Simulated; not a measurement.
Consider CuCl in the wurtzite structure (space group P6_3mc, No. 186; a = 3.716 Å, c = 6.184 Å).

Levels (PAW): PBEsol (420 eV, without spin-orbit coupling); HSE06 (420 eV, no SOC).

Its gap is 0.60 eV with PBEsol and 2.51 eV with HSE06.

It is then changed as follows: cell and atoms relaxed at a pressure of 5 GPa.

With PBEsol the gap becomes 0.77 eV.

If the HSE06 correction stayed the same, what would the HSE06 gap be, and what does the HSE06 run give?

A rigid correction of +1.91 eV gives 2.68 eV. The HSE06 run gives 2.63 eV, so the correction itself changes by -0.05 eV.

Single points use the geometry relaxed with PBEsol. Load acts through the strain it causes; cell and atoms are relaxed under it. No phonon test of stability was made. Tetrahedral semiconductors of this kind turn to denser phases somewhere between about 1 and 50 GPa; those were not computed, so compressed cells here can lie past the real transition. No Hubbard U is applied. The final runs are not spin-polarised. This is not the structure that CuCl has at room temperature and ambient pressure.
